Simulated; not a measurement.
Adsorption energy and surface dipole of H on monolayer 1H MoS2, one in a 3x3 cell, started at the site 'top S', worked from the runs' numbers; total energies count from the potentials' own zero.

Host crystal: monolayer 1H MoS2, with a band gap (PBE, scalar-relativistic without spin-orbit coupling).

These are PBE (plane waves to 420 eV, PAW) values and carry that method's errors.

Set-up: 28 atoms; mesh 2x2x1; 0.01 eV smearing; dipole correction on; 1 atoms held, the rest relaxed; held to the part of the start's symmetry that mesh and held atoms allow; spin-polarised, ending with about 1.0 μB a cell, a value that depends on the mesh; orders that need a larger cell were not tried, no spin-orbit, no U, no dispersion correction. The slab shows no gap over 0.04 eV on its mesh. At the end it is bonded to S. In PBE it is, or lies within 0.03 eV of, the lowest of the starts that converged.

| quantity | value |
|---|---|
| slab with the adsorbate | -60879.328 eV |
| clean slab, same cell and mesh | -60865.332 eV |
| reference, ½ H2(g) | -15.872 eV |
| area of the cell | 79.05 Å² |
| change of the step from the bottom to the top vacuum level | -0.406 eV |

What is the adsorption energy against this reference?

E(slab + adsorbate) − E(slab) − E(reference) = 1.88 eV, so in this state the adsorbate is less stable than in the reference, at a coverage of 1.27 a nm².

What dipole does adsorption add to the slab along the outward normal (Helmholtz relation, ε₀ = 0.005526 e/(V·Å))?

p = −ε₀·A·ΔV = 0.177 e·Å = 0.85 D; its positive end points to the vacuum, which lowers the vacuum level.
